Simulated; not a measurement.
A computed series for ZrB2: response to strain

The reference is ZrB₂ (space group P6/mmm, No. 191; a = 3.171 Å, c = 3.542 Å; relaxed with 0.1 eV smearing). Axes: x lies along a and z along c of the hexagonal cell.

Strains are applied to the cell and any free atomic positions relax.

Method: PBE, no spin-orbit coupling.

Notes on the quantities. pressure: mean of the normal stresses, compression positive; energy relative to the base: free energy F.

| case | pressure | energy relative to the base | shortest interatomic distance |
|---|---|---|---|
| base | 0.0 GPa | 0 meV/atom | 1.831 Å |
| uniaxial strain ε_xx = −3.00 % | 8.1 GPa | +17 meV/atom | 1.788 Å |
| uniaxial strain ε_xx = −2.50 % | 6.7 GPa | +12 meV/atom | 1.795 Å |
| uniaxial strain ε_xx = −1.50 % | 3.9 GPa | +4.2 meV/atom | 1.809 Å |
| uniaxial strain ε_xx = −1.00 % | 2.5 GPa | +1.8 meV/atom | 1.817 Å |
| uniaxial strain ε_xx = −0.50 % | 1.3 GPa | +0.5 meV/atom | 1.824 Å |
| uniaxial strain ε_xx = +0.50 % | ? | +0.4 meV/atom | 1.830 Å |
| uniaxial strain ε_xx = +2.00 % | ? | +6.9 meV/atom | 1.827 Å |
| uniaxial strain ε_xx = +2.50 % | -5.7 GPa | +11 meV/atom | 1.826 Å |
| uniaxial strain ε_xx = +3.00 % | -6.7 GPa | +15 meV/atom | 1.824 Å |

Task: Complete the table.

Result: 
- uniaxial strain ε_xx = +0.50 %, pressure: -1.2 GPa
- uniaxial strain ε_xx = +2.00 %, pressure: -4.6 GPa

Stability against distortions was not tested. The final runs are not spin-polarised.
